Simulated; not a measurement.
Structure of amorphous Si36N48 on rock-salt TiN (001) (periodic cell): The frame is taken from a snapshot of dynamics held at 1440 K (mean kinetic temperature of the stretch 1464 K), run with the CHGNet potential and a short-range wall. N atoms were pushed apart under 1.9 Å during the dynamics, to hinder bonds among them. The film was packed at a set density and make-up, and crystal atoms are held in the hot stages. The stretch lasted under a few ps.

```xyz
156
Lattice="9.0090 0.0000 0.0000 0.0000 9.0090 0.0000 0.0000 0.0000 20.4923" Properties=species:S:1:pos:R:3 pbc="T T T"
N      8.8296     8.8064     0.2837
N      0.0969     3.1919    20.3835
N      8.7802     6.1951     0.4622
N      2.7325     8.9248     0.0756
N      2.8786     2.9629     0.3295
N      3.1544     5.8645     0.3894
N      5.9177     8.8158     0.4362
N      6.1049     2.8498     0.1739
N      5.9824     5.9788    20.3687
N      1.4614     1.4270     2.5953
N      1.6440     4.5865     2.2941
N      1.5854     7.5431     2.6471
N      4.4435     1.5495     2.4313
N      4.7705     4.3591     2.3612
N      4.4905     7.3441     2.2950
N      7.7469     1.6203     2.5281
N      7.6619     4.6498     2.5545
N      7.5336     7.5256     2.2353
N      8.9659     0.0337     4.5034
N      8.9848     2.9218     4.7388
N      0.0545     6.0306     4.6693
N      3.0217     0.0170     4.3454
N      2.9813     3.0631     4.6844
N      3.1010     6.0792     4.7333
N      5.9937     0.2098     4.6148
N      6.1424     3.0260     4.3630
N      5.9366     6.2533     4.8158
N      1.5566     1.4982     6.5694
N      1.5861     4.4651     6.9062
N      1.6460     7.4456     6.5137
N      4.4300     1.4920     7.0416
N      4.4063     4.5376     6.6539
N      4.1988     7.6141     6.7778
N      7.3857     1.4948     7.0130
N      7.2828     4.5949     6.7627
N      7.3802     7.5869     6.6931
Ti     1.4105     1.5539     0.3139
Ti     1.6574     4.5808     0.1542
Ti     1.2874     7.2475     0.5445
Ti     4.4446     1.2872     0.1500
Ti     4.5689     4.2596     0.1542
Ti     4.6227     7.3428     0.1211
Ti     7.4871     1.2157     0.1324
Ti     7.6698     4.5599     0.3333
Ti     7.3442     7.6733     0.4035
Ti     0.0562     0.0235     2.4786
Ti     0.0646     3.1429     2.7074
Ti     8.9825     5.8530     2.4772
Ti     2.9231     8.9869     2.2001
Ti     3.1788     3.1611     2.3277
Ti     3.0123     6.0205     2.6227
Ti     5.9424     0.0363     2.5700
Ti     6.1035     2.9099     2.3623
Ti     6.1943     5.9945     2.3305
Ti     1.6314     1.3668     4.6733
Ti     1.2939     4.4042     4.9955
Ti     1.6298     7.5370     4.6548
Ti     4.5783     1.6710     4.3093
Ti     4.5895     4.8181     4.5936
Ti     4.2224     7.6535     4.5429
Ti     7.5472     1.5090     4.6042
Ti     7.4008     4.4305     4.8235
Ti     7.5984     7.5058     4.3573
Ti     0.1684     8.8696     6.8416
Ti     0.1697     2.6379     6.8393
Ti     8.8705     6.3933     6.9267
Ti     2.9818     0.1868     7.2525
Ti     3.0878     2.8567     6.7215
Ti     3.0388     5.7719     6.8025
Ti     5.9697     0.2213     6.7168
Ti     5.9547     3.3823     7.0345
Ti     5.9534     6.3426     7.2288
Si     1.7669     1.8690    16.9991
Si     8.3974     3.6974    15.4525
Si     4.9167     8.1673    14.5564
Si     7.0529     1.0501    16.6314
Si     6.2259     4.1405    11.8657
Si     3.9331     4.3208    16.9524
Si     2.4951     0.8429    14.1878
Si     6.0821     7.9144     9.6792
Si     2.5049     0.2246    18.9378
Si     8.1308     7.4506    11.6915
Si     7.0453     7.4607    16.3878
Si     0.9502     8.1848    16.6149
Si     3.7136     8.7273    11.6419
Si     3.7894     6.0152    14.6892
Si     7.3297     5.4176     9.5501
Si     8.5921     3.1245    10.6309
Si     6.4108     0.9471    11.3708
Si     1.2907     3.5680    13.1211
Si     6.9577     6.1035    14.2877
Si     0.8087     0.7480    11.8862
Si     4.2585     7.5905    17.3873
Si     6.1989     5.8213    18.6010
Si     8.1202     8.9990    14.0038
Si     3.3103     5.5996    11.9458
Si     7.8071     1.0127     8.7175
Si     0.7366     6.0025    14.2630
Si     4.0155     2.8851    14.9120
Si     0.0212     3.9972    18.3818
Si     1.4539     4.9184     8.6509
Si     6.0047     2.5031    13.8982
Si     6.4469     3.2103    18.8434
Si     1.8594     6.2188    17.6143
Si     4.4206     4.4880     9.4043
Si     2.2745     2.8191    10.5412
Si     1.4716     8.9684     9.8762
Si     3.5939     7.0347     9.4283
N      6.2797     8.8026    15.4892
N      7.6495     5.8430    15.7762
N      6.6949     1.6911    18.2816
N      3.7367     7.6878    15.6152
N      0.4075     2.5684    11.9593
N      5.1727     6.7168     8.9874
N      3.4487     5.9875    17.3411
N      7.7628     4.5715    11.0145
N      7.4894     4.5350    18.4717
N      0.2721     4.4431    14.0361
N      3.8950     0.1253    13.3420
N      2.4844     6.2333    13.4862
N      5.4692     6.7983    13.9373
N      1.6436     7.8234    18.0066
N      0.2931     0.2734     8.7412
N      1.3954     6.5323    15.9120
N      7.3186     2.3401    15.5305
N      0.9043     3.1710     9.4681
N      0.8831     0.4603    13.6479
N      1.1813     5.1622    18.6416
N      6.4849     0.0284     8.6754
N      8.4655     6.9096    13.4028
N      2.4546     0.9708    11.1117
N      7.3942     7.0836    10.3495
N      7.2642     1.9049    10.1815
N      2.5921     8.1524     9.0725
N      3.0006     5.5762     8.9481
N      6.1703     2.2620    12.3334
N      4.8998     5.0186    11.3939
N      4.5725     4.6157    15.0818
N      1.8747     0.5388    15.9682
N      6.6259     4.2899    13.6378
N      3.4619     6.9876    11.1574
N      4.1552     8.7387    18.5797
N      5.0547     4.1902    18.4317
N      0.2161     3.2179    16.9217
N      8.2866     8.7773    16.6132
N      2.0167     4.4438    11.6939
N      5.0962     0.1448    10.7873
N      3.4642     3.0415     9.5515
N      2.6985     2.4620    13.7186
N      0.0263     5.8678     8.8571
N      5.7965     7.2051    17.4897
N      5.9950     4.4041     8.7887
N      0.5841     8.1307    11.3074
N      3.2116     2.8435    16.5586
N      7.2718     8.9205    12.4163
N      1.3563     1.4387    18.7172
```

Level of theory: PBE, scalar-relativistic without spin-orbit coupling (plane waves to 420 eV, PAW). Sampling: a 2×2×1 Γ-centred mesh; Fermi-Dirac width 0.1 eV; no spin polarisation.

What static pressure (without the ions' kinetic part) does the frame have on this sampling and cutoff?

5.37 GPa

What forces act on the atoms?


```json
[
 {"atom": "N1", "Fx": "2.27", "Fy": "1.97", "Fz": "-0.21"},
 {"atom": "N2", "Fx": "-0.96", "Fy": "-0.26", "Fz": "-1.08"},
 {"atom": "N3", "Fx": "1.25", "Fy": "-3.38", "Fz": "-0.85"},
 {"atom": "N4", "Fx": "0.01", "Fy": "-0.14", "Fz": "3.00"},
 {"atom": "N5", "Fx": "1.67", "Fy": "0.09", "Fz": "-0.85"},
 {"atom": "N6", "Fx": "-0.74", "Fy": "0.86", "Fz": "-0.90"},
 {"atom": "N7", "Fx": "-0.95", "Fy": "3.36", "Fz": "-1.36"},
 {"atom": "N8", "Fx": "0.09", "Fy": "0.67", "Fz": "-1.46"},
 {"atom": "N9", "Fx": "1.24", "Fy": "-0.31", "Fz": "-0.66"},
 {"atom": "N10", "Fx": "0.94", "Fy": "1.45", "Fz": "-1.99"},
 {"atom": "N11", "Fx": "-1.47", "Fy": "-1.22", "Fz": "1.02"},
 {"atom": "N12", "Fx": "-1.01", "Fy": "-1.20", "Fz": "-2.84"},
 {"atom": "N13", "Fx": "0.71", "Fy": "-0.66", "Fz": "-2.44"},
 {"atom": "N14", "Fx": "-1.69", "Fy": "2.20", "Fz": "-0.12"},
 {"atom": "N15", "Fx": "0.59", "Fy": "1.62", "Fz": "0.33"},
 {"atom": "N16", "Fx": "-1.76", "Fy": "-1.20", "Fz": "-1.20"},
 {"atom": "N17", "Fx": "-2.54", "Fy": "-3.97", "Fz": "-0.50"},
 {"atom": "N18", "Fx": "-0.50", "Fy": "0.18", "Fz": "3.95"},
 {"atom": "N19", "Fx": "0.88", "Fy": "-0.68", "Fz": "1.64"},
 {"atom": "N20", "Fx": "0.26", "Fy": "0.54", "Fz": "0.66"},
 {"atom": "N21", "Fx": "-0.89", "Fy": "-0.45", "Fz": "0.32"},
 {"atom": "N22", "Fx": "-0.40", "Fy": "1.66", "Fz": "1.25"},
 {"atom": "N23", "Fx": "0.30", "Fy": "-0.24", "Fz": "-0.26"},
 {"atom": "N24", "Fx": "-1.73", "Fy": "-1.47", "Fz": "-0.86"},
 {"atom": "N25", "Fx": "-0.68", "Fy": "-1.52", "Fz": "-0.11"},
 {"atom": "N26", "Fx": "-1.73", "Fy": "0.04", "Fz": "2.22"},
 {"atom": "N27", "Fx": "0.82", "Fy": "-1.36", "Fz": "-1.83"},
 {"atom": "N28", "Fx": "1.87", "Fy": "-2.17", "Fz": "2.52"},
 {"atom": "N29", "Fx": "-1.52", "Fy": "-1.35", "Fz": "2.26"},
 {"atom": "N30", "Fx": "-2.38", "Fy": "0.74", "Fz": "3.18"},
 {"atom": "N31", "Fx": "0.61", "Fy": "0.73", "Fz": "-1.10"},
 {"atom": "N32", "Fx": "1.62", "Fy": "-0.78", "Fz": "0.26"},
 {"atom": "N33", "Fx": "1.65", "Fy": "0.52", "Fz": "-0.79"},
 {"atom": "N34", "Fx": "2.90", "Fy": "2.21", "Fz": "-0.75"},
 {"atom": "N35", "Fx": "1.95", "Fy": "1.36", "Fz": "-1.12"},
 {"atom": "N36", "Fx": "1.47", "Fy": "0.69", "Fz": "-0.49"},
 {"atom": "Ti37", "Fx": "-0.84", "Fy": "1.24", "Fz": "0.63"},
 {"atom": "Ti38", "Fx": "0.10", "Fy": "-0.77", "Fz": "0.33"},
 {"atom": "Ti39", "Fx": "1.86", "Fy": "3.08", "Fz": "-0.65"},
 {"atom": "Ti40", "Fx": "0.88", "Fy": "0.21", "Fz": "1.93"},
 {"atom": "Ti41", "Fx": "-1.36", "Fy": "0.98", "Fz": "1.13"},
 {"atom": "Ti42", "Fx": "-3.51", "Fy": "1.16", "Fz": "1.43"},
 {"atom": "Ti43", "Fx": "-1.03", "Fy": "2.25", "Fz": "0.33"},
 {"atom": "Ti44", "Fx": "-0.33", "Fy": "0.28", "Fz": "1.15"},
 {"atom": "Ti45", "Fx": "1.90", "Fy": "-3.54", "Fz": "-0.57"},
 {"atom": "Ti46", "Fx": "-0.68", "Fy": "-0.13", "Fz": "-0.48"},
 {"atom": "Ti47", "Fx": "0.53", "Fy": "-1.34", "Fz": "-0.78"},
 {"atom": "Ti48", "Fx": "3.34", "Fy": "3.47", "Fz": "0.53"},
 {"atom": "Ti49", "Fx": "0.72", "Fy": "0.48", "Fz": "0.75"},
 {"atom": "Ti50", "Fx": "-1.47", "Fy": "-1.19", "Fz": "1.11"},
 {"atom": "Ti51", "Fx": "0.38", "Fy": "-0.04", "Fz": "-1.72"},
 {"atom": "Ti52", "Fx": "0.47", "Fy": "-0.32", "Fz": "-1.30"},
 {"atom": "Ti53", "Fx": "1.09", "Fy": "0.63", "Fz": "-0.90"},
 {"atom": "Ti54", "Fx": "-2.73", "Fy": "-0.30", "Fz": "0.62"},
 {"atom": "Ti55", "Fx": "-0.85", "Fy": "0.84", "Fz": "-3.36"},
 {"atom": "Ti56", "Fx": "1.66", "Fy": "1.43", "Fz": "-3.01"},
 {"atom": "Ti57", "Fx": "-1.90", "Fy": "-0.42", "Fz": "-1.07"},
 {"atom": "Ti58", "Fx": "-0.44", "Fy": "-0.41", "Fz": "2.73"},
 {"atom": "Ti59", "Fx": "0.37", "Fy": "-2.07", "Fz": "-0.32"},
 {"atom": "Ti60", "Fx": "5.03", "Fy": "-0.21", "Fz": "1.36"},
 {"atom": "Ti61", "Fx": "0.25", "Fy": "0.40", "Fz": "0.15"},
 {"atom": "Ti62", "Fx": "1.35", "Fy": "1.97", "Fz": "-0.90"},
 {"atom": "Ti63", "Fx": "-1.12", "Fy": "-0.29", "Fz": "2.21"},
 {"atom": "Ti64", "Fx": "-0.82", "Fy": "0.88", "Fz": "-2.81"},
 {"atom": "Ti65", "Fx": "-1.70", "Fy": "3.53", "Fz": "-0.38"},
 {"atom": "Ti66", "Fx": "0.08", "Fy": "-2.99", "Fz": "-0.75"},
 {"atom": "Ti67", "Fx": "0.58", "Fy": "-3.29", "Fz": "-0.32"},
 {"atom": "Ti68", "Fx": "0.26", "Fy": "1.10", "Fz": "-0.21"},
 {"atom": "Ti69", "Fx": "0.49", "Fy": "4.24", "Fz": "-2.53"},
 {"atom": "Ti70", "Fx": "-1.31", "Fy": "-1.35", "Fz": "0.76"},
 {"atom": "Ti71", "Fx": "-0.42", "Fy": "-1.32", "Fz": "0.69"},
 {"atom": "Ti72", "Fx": "-0.73", "Fy": "-1.78", "Fz": "-2.29"},
 {"atom": "Si73", "Fx": "-1.32", "Fy": "2.48", "Fz": "1.64"},
 {"atom": "Si74", "Fx": "-1.05", "Fy": "0.56", "Fz": "0.72"},
 {"atom": "Si75", "Fx": "-1.05", "Fy": "4.93", "Fz": "-0.49"},
 {"atom": "Si76", "Fx": "0.65", "Fy": "0.51", "Fz": "1.47"},
 {"atom": "Si77", "Fx": "2.00", "Fy": "-1.20", "Fz": "3.34"},
 {"atom": "Si78", "Fx": "2.17", "Fy": "2.80", "Fz": "1.85"},
 {"atom": "Si79", "Fx": "-2.71", "Fy": "-2.33", "Fz": "0.86"},
 {"atom": "Si80", "Fx": "-1.84", "Fy": "-0.08", "Fz": "3.30"},
 {"atom": "Si81", "Fx": "0.33", "Fy": "-4.34", "Fz": "-2.55"},
 {"atom": "Si82", "Fx": "0.63", "Fy": "2.26", "Fz": "4.28"},
 {"atom": "Si83", "Fx": "2.06", "Fy": "-0.02", "Fz": "-0.22"},
 {"atom": "Si84", "Fx": "-1.20", "Fy": "1.30", "Fz": "-4.17"},
 {"atom": "Si85", "Fx": "0.61", "Fy": "-0.91", "Fz": "0.72"},
 {"atom": "Si86", "Fx": "-1.14", "Fy": "4.05", "Fz": "-0.42"},
 {"atom": "Si87", "Fx": "2.34", "Fy": "1.25", "Fz": "-0.21"},
 {"atom": "Si88", "Fx": "-2.06", "Fy": "-0.55", "Fz": "-1.35"},
 {"atom": "Si89", "Fx": "0.77", "Fy": "1.60", "Fz": "-0.05"},
 {"atom": "Si90", "Fx": "3.86", "Fy": "-1.92", "Fz": "-4.17"},
 {"atom": "Si91", "Fx": "-0.87", "Fy": "-4.52", "Fz": "-3.82"},
 {"atom": "Si92", "Fx": "-0.33", "Fy": "0.67", "Fz": "5.44"},
 {"atom": "Si93", "Fx": "-5.12", "Fy": "-0.07", "Fz": "-3.30"},
 {"atom": "Si94", "Fx": "-1.24", "Fy": "-2.11", "Fz": "-0.12"},
 {"atom": "Si95", "Fx": "1.62", "Fy": "-0.33", "Fz": "-1.16"},
 {"atom": "Si96", "Fx": "-1.52", "Fy": "-2.16", "Fz": "2.25"},
 {"atom": "Si97", "Fx": "-3.08", "Fy": "1.19", "Fz": "1.89"},
 {"atom": "Si98", "Fx": "3.99", "Fy": "3.87", "Fz": "1.66"},
 {"atom": "Si99", "Fx": "-2.01", "Fy": "1.73", "Fz": "-0.84"},
 {"atom": "Si100", "Fx": "3.02", "Fy": "-0.52", "Fz": "1.40"},
 {"atom": "Si101", "Fx": "-3.18", "Fy": "-2.98", "Fz": "1.47"},
 {"atom": "Si102", "Fx": "2.69", "Fy": "3.55", "Fz": "4.82"},
 {"atom": "Si103", "Fx": "-2.47", "Fy": "-1.53", "Fz": "-0.01"},
 {"atom": "Si104", "Fx": "-1.03", "Fy": "-0.40", "Fz": "-1.38"},
 {"atom": "Si105", "Fx": "-1.35", "Fy": "-1.43", "Fz": "2.78"},
 {"atom": "Si106", "Fx": "-2.06", "Fy": "1.42", "Fz": "2.43"},
 {"atom": "Si107", "Fx": "-1.34", "Fy": "-2.79", "Fz": "0.35"},
 {"atom": "Si108", "Fx": "2.09", "Fy": "-1.59", "Fz": "2.49"},
 {"atom": "N109", "Fx": "-1.36", "Fy": "1.10", "Fz": "-0.66"},
 {"atom": "N110", "Fx": "-0.38", "Fy": "1.21", "Fz": "1.37"},
 {"atom": "N111", "Fx": "1.07", "Fy": "-2.20", "Fz": "-1.77"},
 {"atom": "N112", "Fx": "0.90", "Fy": "-1.06", "Fz": "1.63"},
 {"atom": "N113", "Fx": "0.82", "Fy": "-3.59", "Fz": "1.49"},
 {"atom": "N114", "Fx": "-0.31", "Fy": "0.55", "Fz": "0.55"},
 {"atom": "N115", "Fx": "2.53", "Fy": "-2.55", "Fz": "1.34"},
 {"atom": "N116", "Fx": "-1.64", "Fy": "-0.63", "Fz": "-0.19"},
 {"atom": "N117", "Fx": "-2.00", "Fy": "2.08", "Fz": "1.28"},
 {"atom": "N118", "Fx": "-1.28", "Fy": "-2.84", "Fz": "3.41"},
 {"atom": "N119", "Fx": "0.09", "Fy": "-0.78", "Fz": "1.47"},
 {"atom": "N120", "Fx": "1.12", "Fy": "-1.64", "Fz": "1.42"},
 {"atom": "N121", "Fx": "0.06", "Fy": "-2.22", "Fz": "-1.59"},
 {"atom": "N122", "Fx": "1.26", "Fy": "1.33", "Fz": "5.11"},
 {"atom": "N123", "Fx": "-0.06", "Fy": "0.91", "Fz": "-0.07"},
 {"atom": "N124", "Fx": "-3.51", "Fy": "0.92", "Fz": "-1.38"},
 {"atom": "N125", "Fx": "-1.42", "Fy": "0.80", "Fz": "-3.62"},
 {"atom": "N126", "Fx": "-1.10", "Fy": "1.33", "Fz": "-1.25"},
 {"atom": "N127", "Fx": "-1.04", "Fy": "-0.10", "Fz": "-1.56"},
 {"atom": "N128", "Fx": "-0.14", "Fy": "-1.72", "Fz": "1.80"},
 {"atom": "N129", "Fx": "0.08", "Fy": "1.10", "Fz": "-3.08"},
 {"atom": "N130", "Fx": "-1.72", "Fy": "-0.41", "Fz": "0.61"},
 {"atom": "N131", "Fx": "-2.66", "Fy": "0.27", "Fz": "-0.58"},
 {"atom": "N132", "Fx": "-3.33", "Fy": "-2.61", "Fz": "-2.47"},
 {"atom": "N133", "Fx": "3.85", "Fy": "0.43", "Fz": "-1.73"},
 {"atom": "N134", "Fx": "-0.86", "Fy": "4.83", "Fz": "-3.71"},
 {"atom": "N135", "Fx": "-0.30", "Fy": "-2.87", "Fz": "-0.86"},
 {"atom": "N136", "Fx": "-1.08", "Fy": "1.90", "Fz": "-1.83"},
 {"atom": "N137", "Fx": "-1.50", "Fy": "-1.41", "Fz": "-1.60"},
 {"atom": "N138", "Fx": "-2.23", "Fy": "-3.26", "Fz": "3.93"},
 {"atom": "N139", "Fx": "0.65", "Fy": "1.32", "Fz": "-0.87"},
 {"atom": "N140", "Fx": "0.09", "Fy": "0.83", "Fz": "-0.77"},
 {"atom": "N141", "Fx": "-0.06", "Fy": "5.94", "Fz": "-0.75"},
 {"atom": "N142", "Fx": "-1.11", "Fy": "1.39", "Fz": "0.42"},
 {"atom": "N143", "Fx": "-0.57", "Fy": "1.44", "Fz": "-1.40"},
 {"atom": "N144", "Fx": "2.35", "Fy": "-1.41", "Fz": "-2.01"},
 {"atom": "N145", "Fx": "1.07", "Fy": "-2.26", "Fz": "1.08"},
 {"atom": "N146", "Fx": "1.07", "Fy": "-2.58", "Fz": "0.24"},
 {"atom": "N147", "Fx": "0.11", "Fy": "-2.55", "Fz": "-1.20"},
 {"atom": "N148", "Fx": "4.96", "Fy": "1.66", "Fz": "-3.30"},
 {"atom": "N149", "Fx": "-0.22", "Fy": "2.79", "Fz": "1.40"},
 {"atom": "N150", "Fx": "-0.25", "Fy": "-1.21", "Fz": "-0.70"},
 {"atom": "N151", "Fx": "6.73", "Fy": "-4.23", "Fz": "2.38"},
 {"atom": "N152", "Fx": "1.40", "Fy": "-0.15", "Fz": "0.16"},
 {"atom": "N153", "Fx": "3.48", "Fy": "3.46", "Fz": "-2.63"},
 {"atom": "N154", "Fx": "-0.26", "Fy": "-0.34", "Fz": "-0.31"},
 {"atom": "N155", "Fx": "1.73", "Fy": "-1.18", "Fz": "0.32"},
 {"atom": "N156", "Fx": "1.89", "Fy": "0.88", "Fz": "-2.74"}
]
```
(forces in eV/Å)
